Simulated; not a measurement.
The parent structure is Zn in the hcp (Mg type) structure (space group P6_3/mmc, No. 194; a = 2.636 Å, c = 4.657 Å).

Calculations: PBEsol (PAW, no SOC).

For the base:

The volume per atom is 14.01 Å³ and the band gap is zero. The c/a ratio is 1.767.

Now apply this change: full substitution Zn → Mg, then cell and atoms are relaxed.

Tabulated Pauling electronegativity and covalent radius: Zn 1.65, 1.22 Å; Mg 1.31, 1.41 Å.

Question: What does the calculation give for the volume per atom after the change?

Answer: The volume per atom increases by 8.52 Å³ to 22.53 Å³.

Question: Estimate the effect on the band gap.

Answer: The band gap remains zero.

Question: Estimate the effect on the c/a ratio.

Answer: The c/a ratio drops by 0.128, from 1.767 to 1.639.

No phonon test of stability was made.
